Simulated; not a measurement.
Start of a relaxation of (GaAs)7/(InAs)7 zinc blende (110) superlattice on GaAs (the substrate's cell is 0.1 % off cubic on its mesh, so the two in-plane strains differ):

```xyz
28
Lattice="4.0642 0.0000 0.0000 0.0000 5.7418 0.0000 0.0000 0.0000 30.2996" Properties=species:S:1:pos:R:3 pbc="T T T"
Ga     0.0000     0.0000     0.0000
As     2.0321     1.4354     0.0000
Ga     2.0321     2.8709     2.0321
As     0.0000     4.3063     2.0321
Ga     0.0000     0.0000     4.0642
As     2.0321     1.4354     4.0642
Ga     2.0321     2.8709     6.0963
As     0.0000     4.3063     6.0963
Ga     0.0000     0.0000     8.1283
As     2.0321     1.4354     8.1283
Ga     2.0321     2.8709    10.1604
As     0.0000     4.3063    10.1604
Ga     0.0000     0.0000    12.1925
As     2.0321     1.4354    12.1925
In     2.0321     2.8709    14.3568
As     0.0000     4.3063    14.3568
In     0.0000     0.0000    16.6532
As     2.0321     1.4354    16.6532
In     2.0321     2.8709    18.9496
As     0.0000     4.3063    18.9496
In     0.0000     0.0000    21.2461
As     2.0321     1.4354    21.2461
In     2.0321     2.8709    23.5425
As     0.0000     4.3063    23.5425
In     0.0000     0.0000    25.8389
As     2.0321     1.4354    25.8389
In     2.0321     2.8709    28.1354
As     0.0000     4.3063    28.1354
```

Method: PBE (plane waves to 420 eV, PAW). Spin–orbit coupling is left out. Its k-point mesh 8×6×1, Fermi–Dirac width 0.01 eV.

Held fixed: cell quantities a, b, angles; free forces relaxed under 0.02 eV/Å.

Problem. What does it relax into, and how much energy is released?

Solution. The energy falls by 0.846 eV, and the end has space group Pmm2, which the start had and the run cannot lower.

```xyz
28
Lattice="4.0642 0.0000 0.0000 0.0000 5.7418 0.0000 0.0000 0.0000 30.4463" Properties=species:S:1:pos:R:3 pbc="T T T"
Ga     0.0000    -0.0457     0.0454
As     2.0321     1.3548     0.0683
Ga     2.0321     2.8091     2.0731
As     0.0000     4.2338     2.0566
Ga     0.0000    -0.0652     4.0905
As     2.0321     1.3678     4.0974
Ga     2.0321     2.8053     6.1258
As     0.0000     4.2395     6.1258
Ga     0.0000    -0.0652     8.1610
As     2.0321     1.3678     8.1542
Ga     2.0321     2.8091    10.1784
As     0.0000     4.2338    10.1949
Ga     0.0000    -0.0457    12.2061
As     2.0321     1.3548    12.1833
In     2.0321     2.8377    14.3792
As     0.0000     4.4519    14.3494
In     0.0000    -0.0162    16.6820
As     2.0321     1.5867    16.7113
In     2.0321     2.8612    19.0291
As     0.0000     4.4607    19.0179
In     0.0000    -0.0140    21.3489
As     2.0321     1.5848    21.3489
In     2.0321     2.8612    23.6687
As     0.0000     4.4607    23.6799
In     0.0000    -0.0162    26.0158
As     2.0321     1.5867    25.9865
In     2.0321     2.8377    28.3186
As     0.0000     4.4519    28.3484
```
